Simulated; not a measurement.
Start of a relaxation of (SrSnO3)2/(NaTaO3)8 cubic perovskite (001) superlattice on SrSnO3 (SrSnO3 and NaTaO3 held in this type, which need not be the stable form; untilted, as the cell's symmetry holds it, where a distortion can lie lower):

```yaml
crystal:
  lattice:
    - [4.10695, 0.00000, 0.00000]
    - [0.00000, 4.10695, 0.00000]
    - [0.00000, 0.00000, 39.30285]
  atoms:
    - { symbol: Sr, position: [0.00000, 0.00000, 0.00000] }
    - { symbol: O, position: [0.50000, 0.50000, 0.00000] }
    - { symbol: Sn, position: [0.50000, 0.50000, 0.05225] }
    - { symbol: O, position: [0.50000, 0.00000, 0.05225] }
    - { symbol: O, position: [0.00000, 0.50000, 0.05225] }
    - { symbol: Sr, position: [0.00000, 0.00000, 0.10449] }
    - { symbol: O, position: [0.50000, 0.50000, 0.10449] }
    - { symbol: Sn, position: [0.50000, 0.50000, 0.15674] }
    - { symbol: O, position: [0.50000, 0.00000, 0.15674] }
    - { symbol: O, position: [0.00000, 0.50000, 0.15674] }
    - { symbol: Na, position: [0.00000, 0.00000, 0.20759] }
    - { symbol: O, position: [0.50000, 0.50000, 0.20759] }
    - { symbol: Ta, position: [0.50000, 0.50000, 0.25702] }
    - { symbol: O, position: [0.50000, 0.00000, 0.25702] }
    - { symbol: O, position: [0.00000, 0.50000, 0.25702] }
    - { symbol: Na, position: [0.00000, 0.00000, 0.30646] }
    - { symbol: O, position: [0.50000, 0.50000, 0.30646] }
    - { symbol: Ta, position: [0.50000, 0.50000, 0.35590] }
    - { symbol: O, position: [0.50000, 0.00000, 0.35590] }
    - { symbol: O, position: [0.00000, 0.50000, 0.35590] }
    - { symbol: Na, position: [0.00000, 0.00000, 0.40534] }
    - { symbol: O, position: [0.50000, 0.50000, 0.40534] }
    - { symbol: Ta, position: [0.50000, 0.50000, 0.45478] }
    - { symbol: O, position: [0.50000, 0.00000, 0.45478] }
    - { symbol: O, position: [0.00000, 0.50000, 0.45478] }
    - { symbol: Na, position: [0.00000, 0.00000, 0.50421] }
    - { symbol: O, position: [0.50000, 0.50000, 0.50421] }
    - { symbol: Ta, position: [0.50000, 0.50000, 0.55365] }
    - { symbol: O, position: [0.50000, 0.00000, 0.55365] }
    - { symbol: O, position: [0.00000, 0.50000, 0.55365] }
    - { symbol: Na, position: [0.00000, 0.00000, 0.60309] }
    - { symbol: O, position: [0.50000, 0.50000, 0.60309] }
    - { symbol: Ta, position: [0.50000, 0.50000, 0.65253] }
    - { symbol: O, position: [0.50000, 0.00000, 0.65253] }
    - { symbol: O, position: [0.00000, 0.50000, 0.65253] }
    - { symbol: Na, position: [0.00000, 0.00000, 0.70197] }
    - { symbol: O, position: [0.50000, 0.50000, 0.70197] }
    - { symbol: Ta, position: [0.50000, 0.50000, 0.75140] }
    - { symbol: O, position: [0.50000, 0.00000, 0.75140] }
    - { symbol: O, position: [0.00000, 0.50000, 0.75140] }
    - { symbol: Na, position: [0.00000, 0.00000, 0.80084] }
    - { symbol: O, position: [0.50000, 0.50000, 0.80084] }
    - { symbol: Ta, position: [0.50000, 0.50000, 0.85028] }
    - { symbol: O, position: [0.50000, 0.00000, 0.85028] }
    - { symbol: O, position: [0.00000, 0.50000, 0.85028] }
    - { symbol: Na, position: [0.00000, 0.00000, 0.89972] }
    - { symbol: O, position: [0.50000, 0.50000, 0.89972] }
    - { symbol: Ta, position: [0.50000, 0.50000, 0.94916] }
    - { symbol: O, position: [0.50000, 0.00000, 0.94916] }
    - { symbol: O, position: [0.00000, 0.50000, 0.94916] }
```

Method: PBE (plane waves to 420 eV, PAW). Scalar-relativistic, without spin–orbit coupling; the runs are not spin-polarised. Its k-point mesh 9×9×1, Fermi–Dirac width 0.05 eV.

Held fixed: cell quantities a, b, angles; free forces relaxed under 0.02 eV/Å.

Question: What does it relax into, and how much energy is released?

Answer: The energy falls by 1.283 eV, and the end has space group P4mm, which the start had and the run cannot lower.

```yaml
crystal:
  lattice:
    - [4.10695, 0.00000, 0.00000]
    - [0.00000, 4.10695, 0.00000]
    - [0.00000, 0.00000, 39.83822]
  atoms:
    - { symbol: Sr, position: [0.00000, 0.00000, 0.00398] }
    - { symbol: O, position: [0.50000, 0.50000, 0.99908] }
    - { symbol: Sn, position: [0.50000, 0.50000, 0.05286] }
    - { symbol: O, position: [0.50000, 0.00000, 0.04771] }
    - { symbol: O, position: [0.00000, 0.50000, 0.04771] }
    - { symbol: Sr, position: [0.00000, 0.00000, 0.10991] }
    - { symbol: O, position: [0.50000, 0.50000, 0.10343] }
    - { symbol: Sn, position: [0.50000, 0.50000, 0.15684] }
    - { symbol: O, position: [0.50000, 0.00000, 0.15250] }
    - { symbol: O, position: [0.00000, 0.50000, 0.15250] }
    - { symbol: Na, position: [0.00000, 0.00000, 0.20839] }
    - { symbol: O, position: [0.50000, 0.50000, 0.20834] }
    - { symbol: Ta, position: [0.50000, 0.50000, 0.25637] }
    - { symbol: O, position: [0.50000, 0.00000, 0.25797] }
    - { symbol: O, position: [0.00000, 0.50000, 0.25797] }
    - { symbol: Na, position: [0.00000, 0.00000, 0.30422] }
    - { symbol: O, position: [0.50000, 0.50000, 0.30705] }
    - { symbol: Ta, position: [0.50000, 0.50000, 0.35546] }
    - { symbol: O, position: [0.50000, 0.00000, 0.35683] }
    - { symbol: O, position: [0.00000, 0.50000, 0.35683] }
    - { symbol: Na, position: [0.00000, 0.00000, 0.40254] }
    - { symbol: O, position: [0.50000, 0.50000, 0.40604] }
    - { symbol: Ta, position: [0.50000, 0.50000, 0.45450] }
    - { symbol: O, position: [0.50000, 0.00000, 0.45586] }
    - { symbol: O, position: [0.00000, 0.50000, 0.45586] }
    - { symbol: Na, position: [0.00000, 0.00000, 0.50140] }
    - { symbol: O, position: [0.50000, 0.50000, 0.50505] }
    - { symbol: Ta, position: [0.50000, 0.50000, 0.55352] }
    - { symbol: O, position: [0.50000, 0.00000, 0.55487] }
    - { symbol: O, position: [0.00000, 0.50000, 0.55487] }
    - { symbol: Na, position: [0.00000, 0.00000, 0.60036] }
    - { symbol: O, position: [0.50000, 0.50000, 0.60406] }
    - { symbol: Ta, position: [0.50000, 0.50000, 0.65254] }
    - { symbol: O, position: [0.50000, 0.00000, 0.65389] }
    - { symbol: O, position: [0.00000, 0.50000, 0.65389] }
    - { symbol: Na, position: [0.00000, 0.00000, 0.69929] }
    - { symbol: O, position: [0.50000, 0.50000, 0.70307] }
    - { symbol: Ta, position: [0.50000, 0.50000, 0.75156] }
    - { symbol: O, position: [0.50000, 0.00000, 0.75290] }
    - { symbol: O, position: [0.00000, 0.50000, 0.75290] }
    - { symbol: Na, position: [0.00000, 0.00000, 0.79799] }
    - { symbol: O, position: [0.50000, 0.50000, 0.80206] }
    - { symbol: Ta, position: [0.50000, 0.50000, 0.85063] }
    - { symbol: O, position: [0.50000, 0.00000, 0.85189] }
    - { symbol: O, position: [0.00000, 0.50000, 0.85189] }
    - { symbol: Na, position: [0.00000, 0.00000, 0.89566] }
    - { symbol: O, position: [0.50000, 0.50000, 0.90103] }
    - { symbol: Ta, position: [0.50000, 0.50000, 0.94999] }
    - { symbol: O, position: [0.50000, 0.00000, 0.95127] }
    - { symbol: O, position: [0.00000, 0.50000, 0.95127] }
```
